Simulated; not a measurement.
## A computed series for InSb: pressure series

Base system: InSb in the zinc blende structure (space group F-43m, No. 216).

```
CELL_PARAMETERS angstrom
      0.00000     3.27863     3.27863
      3.27863     0.00000     3.27863
      3.27863     3.27863     0.00000
ATOMIC_POSITIONS crystal
  Sb 0.75000 0.75000 0.75000
  In 0.00000 0.00000 0.00000
```

Cell and atoms are relaxed at each pressure.

Computed with plane-wave PAW DFT at the r2SCAN level (unnamed code 500 eV), without spin-orbit coupling, earlier PAW set.

Candidates:
(a) pressure 30 GPa
(b) pressure 7 GPa
(c) pressure 50 GPa
(d) pressure 75 GPa
(e) pressure 100 GPa

Before the change:

| Property | Result |
|---|---|
| Band gap | zero |

Q: Order them by band gap, highest first.

A: (a) pressure 30 GPa (0.89 eV), (b) pressure 7 GPa (0.77 eV), (c) pressure 50 GPa (0.59 eV), (d) pressure 75 GPa (0.27 eV), (e) pressure 100 GPa (zero)

With Sb present, leaving out spin-orbit coupling can change the band edges. Load acts through the strain it causes; cell and atoms are relaxed under it. No phonon test of stability was made. Real InSb turns to denser, metallic phases below 7 GPa; those were not computed, so all the compressed zinc blende cells here are hypothetical. All final runs are without spin polarisation. Gaps under 0.05 eV, about the width of the smearing, are given as zero. The zero or small gap of InSb can change with the level of theory.
